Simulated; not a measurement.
The parent structure is PbTiO₃ in the cubic perovskite structure (space group Pm-3m, No. 221; a = 3.9664 Å). Axes: x, y, z lie along the cube axes.

It is then changed as follows: biaxial strain +3.93 %, plane normal [111], relaxed out of plane (Cartesian); in-plane vectors clamped, the third vector and the atoms free.

Levels (PAW): PBE (420 eV, no spin-orbit coupling); r2SCAN (500 eV, no spin-orbit coupling).

The geometry is relaxed with PBE.

| Quantity | Result |
|---|---|
| PBE pressure | -7.70 GPa |
| PBE band gap | 1.60 eV |
| PBE width of the top valence band | 1.03 eV |

Question: Predict the pressure, band gap and width of the top valence band from r2SCAN.

Answer: The pressure shrinks by 4.35 GPa to -12.05 GPa; the band gap goes up by 0.288 eV, from 1.60 eV to 1.88 eV; the width of the top valence band is still 1.03 eV.

Single points use the geometry relaxed with PBE. Their cutoffs differ, which shifts pressures a little. Spin-orbit coupling, missing from the scalar runs, can matter with Pb. Whether these cells are dynamically stable was not tested. All final runs are without spin polarisation. Many cubic perovskites are stable only at high temperature; tilts and polar distortions were not tested. This is not the structure that PbTiO3 has at room temperature and ambient pressure.
